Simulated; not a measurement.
```
BiNa3
1.0
    5.41289     0.00000     0.00000
   -2.70645     4.68770     0.00000
    0.00000     0.00000     9.63582
Na Bi
6 2
Direct
  0.33333   0.66667   0.91745
  0.66667   0.33333   0.08255
  0.66667   0.33333   0.41745
  0.33333   0.66667   0.58255
  0.00000   0.00000   0.25000
  0.00000   0.00000   0.75000
  0.66667   0.33333   0.75000
  0.33333   0.66667   0.25000
```

The LDA or GGA of the relaxation leaves this crystal with little or no gap. Does r2SCAN open one on the same cell?

Yes, about 0.29 eV on the k mesh, in a run without spin-orbit coupling. Real Na3Bi is a Dirac semimetal: with the strong spin-orbit coupling of Bi, its Na s and Bi p bands are inverted and cross on the hexagonal axis. A gap found without that coupling is no sign of a semiconductor.

Spin-orbit coupling is left out.

Formula and space group known from diffraction (Crystallography Open Database), not checked to be the room-temperature form: Na3Bi (P6_3/mmc).
